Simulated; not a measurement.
System: A15 Cr3Si. Method: PBE (PAW).

Settings: plane-wave cutoff 520 eV, 12×12×12 k mesh, Fermi–Dirac smearing 0.05 eV, no spin polarisation, scalar-relativistic PAW data made under PBE.

Cell (relaxed at this level):

Space group Pm-3n (No. 223); a = b = c = 4.513 Å, α = β = γ = 90.00°

| atom | site | symmetry | x | y | z |
|---|---|---|---|---|---|
| Cr | 6c | -4m.2 | 0.0000 | 0.5000 | 0.2500 |
| Si | 2a | m-3. | 0.0000 | 0.0000 | 0.0000 |

Problem. Estimate the bulk modulus B0 and pressure derivative B′ of the bulk modulus that the calculation returns.

Solution. 
* **bulk modulus B0**: 246 GPa
* **pressure derivative B′ of the bulk modulus**: 4.3

The run finds no gap.
